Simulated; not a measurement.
Here is the system:

```
YN
1.0
    0.00000     2.44784     2.44784
    2.44784     0.00000     2.44784
    2.44784     2.44784     0.00000
N Y
1 1
Cartesian
  0.00000   0.00000   0.00000
  2.44784   2.44784   2.44784
```

A single point on NbN with a change (Nb → Y), its geometry relaxed with r2SCAN.

Level of theory: HSE06, with spin-orbit coupling. Γ-centred 8×8×8 mesh, Fermi–Dirac width 0.01 eV.

### Question
Predict the valence-band top at Γ and band gap.

### Answer
- Valence-band top at Γ (three highest Kramers pairs, from the VBM): 0.00, 0.00, -0.07 eV
- Band gap: 1.07 eV

Single points use the geometry relaxed with r2SCAN. HSE06 was sampled on its mesh, a few special points and the semilocal edge points, so its gap is an upper bound. Whether these cells are dynamically stable was not tested. The cell was made from NbN by this change: Nb → Y.
